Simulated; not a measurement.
```yaml
crystal:
  lattice:
    - [1.55780, 0.89940, 5.77388]
    - [-1.55780, 0.89940, 5.77388]
    - [0.00000, -1.79879, 5.77388]
  atoms:
    - { symbol: Mo, position: [0.00004, 0.00004, 0.00004] }
    - { symbol: S, position: [0.75663, 0.75663, 0.75663] }
    - { symbol: S, position: [0.57663, 0.57663, 0.57663] }
```

No spin polarisation.

Calculations: unnamed code, PBEsol-D3(BJ), PAW, cutoff 420 eV, without spin-orbit coupling. Settings: 12×12×12 k-points, 0.05 eV Fermi–Dirac smearing.

### Question
Estimate the band gap.

### Answer
0.49 eV.

### Question
Estimate the hole mass.

### Answer
1.2 mₑ along k, 0.45 mₑ across (at T).

### Question
Estimate the gap character.

### Answer
Indirect, T → Γ–S₀ (56 % along).

### Question
What smallest direct gap does the calculation give?

### Answer
1.87 eV.

The cells carry an imposed strain or load. Masses are band curvatures over ±0.01 Å⁻¹ around the edge. Along k means along the line from Γ to the band edge. Whether these cells are dynamically stable was not tested. The cell was made from MoS2 in the 3R-MoS2 type structure (space group R3m, No. 160; layered, stacked along the Cartesian z axis) by this change: uniaxial strain ε_zz = −0.20 %.
